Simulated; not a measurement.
A 65-atom cell of Zn interstitial in zinc-blende InAs, charge 0, off equilibrium (a step of a relaxation). Level of theory: PBE, PAW (plane waves to 420 eV). 2×2×2 shifted k-points, no spin polarisation. The relaxation began from host sites, with small random moves. Other starts of this defect can end lower.

```
65
Lattice="12.371 0.000 0.000 0.000 0.000 -12.371 0.000 12.371 0.000" Properties=species:S:1:pos:R:3 pbc="T T T"
In    -0.006     0.004     0.005
In    -0.016     3.090    -3.151
In     3.150     3.079    -0.013
In     3.134     0.043    -3.098
As     1.574     4.691    -1.560
As     1.596     1.560    -4.670
As     4.620     1.541    -1.490
As     4.646     4.598    -4.596
In     0.006     6.185    -0.006
In     0.008     9.281    -3.091
In     3.097     9.273    -0.005
In     3.102     6.165    -3.037
As     1.541    10.818    -1.549
As     1.548     7.735    -4.648
As     4.642     7.740    -1.548
As     4.634    10.831    -4.635
In     0.007     0.001    -6.190
In     0.005     3.096    -9.272
In     3.148     3.068    -6.186
In     3.090     0.004    -9.286
As     1.548     4.637    -7.723
As     1.548     1.542   -10.817
As     4.632     1.542    -7.731
As     4.638     4.638   -10.834
In     0.003     6.178    -6.189
In     0.002     9.287    -9.278
In     3.098     9.273    -6.181
In     3.087     6.182    -9.284
As     1.545    10.822    -7.724
As     1.546     7.723   -10.826
As     4.646     7.735    -7.737
As     4.643    10.827   -10.833
In     6.184     0.004    -0.008
In     6.190     3.128    -3.141
In     9.286     3.087     0.001
In     9.287    -0.003    -3.092
As     7.728     4.641    -1.538
As     7.737     1.547    -4.632
As    10.823     1.539    -1.551
As    10.828     4.642    -4.647
In     6.190     6.186    -0.008
In     6.191     9.281    -3.100
In     9.286     9.282    -0.003
In     9.276     6.178    -3.096
As     7.732    10.819    -1.539
As     7.739     7.727    -4.641
As    10.828     7.736    -1.554
As    10.830    10.832    -4.642
In     6.187     0.007    -6.191
In     6.182     3.087    -9.284
In     9.278     3.085    -6.181
In     9.273    -0.001    -9.271
As     7.726     4.642    -7.726
As     7.739     1.543   -10.830
As    10.834     1.544    -7.733
As    10.821     4.642   -10.832
In     6.184     6.177    -6.183
In     6.177     9.279    -9.279
In     9.286     9.284    -6.186
In     9.283     6.188    -9.271
As     7.735    10.825    -7.724
As     7.729     7.729   -10.833
As    10.822     7.735    -7.724
As    10.833    10.822   -10.822
Zn     3.135     3.057    -3.116
```

**Question.** Which atoms (counted from 1) feel the largest forces, and how much energy is released by the end of this relaxation?

**Answer.** 
```csv
atom,Fx,Fy,Fz,size (eV/Å)
In34,0.68,-0.44,0.59,1.00
In12,0.07,0.82,-0.45,0.94
In3,-0.60,0.28,0.64,0.93
In4,-0.27,-0.80,0.15,0.86
As5,-0.34,-0.72,0.23,0.83
As8,-0.12,0.64,-0.49,0.81
```
Relaxation lowers the energy by 0.38 eV.
